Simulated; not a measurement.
# ZnF2: stress against strain

ZnF2 (rutile, P4_2/mnm, 11.603 Å³/atom at rest, c along z) under a strain ε along c (axis z), the other axes held. PBEsol in a plane-wave DFT program (PAW, default set), 420 eV, 7×7×11 Γ-centred mesh, Fermi-Dirac smearing 0.05 eV; ions are relaxed within the symmetry of each cell. Stress is positive for a compressed cell.

Here s stands for strain and y for stress zz.

| strain (%) | stress zz (GPa) |
|---|---|
| -1.20 | 2.44 |
| -0.60 | 1.20 |
| 0.00 | 0.00 |
| 0.60 | -1.17 |
| 1.20 | -2.31 |
| 3.00 | ? |

Task: Fit y against s with a straight line, and predict the withheld value at s = 3.00.

Result: Means: s 0, y 0.032. About the means, the sum of products is -7.1220 and the sum of squares of s is 3.6000; the slope is their ratio. Least squares gives y = 0.032 - 1.9783·s. Residuals (row less fit): 0.034, -0.019, -0.032, -0.015, 0.032; standard error 0.036 (degrees of freedom: 3). The slope gives the elastic constant C33 = 198 ± 1.9 GPa. At the withheld row, y = 0.032 - 1.9783 × 3.0 = -5.903 GPa. The calculation gives -5.47 GPa, 0.433 GPa above the prediction (5.5 % of the range of y in the table). The row lies outside the fitted rows, so this is an extrapolation. From the scatter of the fitted rows alone, a prediction at this place has a standard error of 0.068 GPa, so the miss is 6.4 times that.

One order more, fitted to all 11 runs of the series, follows each within 0.01, so the miss is the next term of a smooth law. Rows are the converged runs of the series near zero and its far end; series whose fitted rows scatter by over a few per cent of the range, as at a crossing or softening among them, aren't shown in this form. Most that stay on the fit to the last digits aren't either.
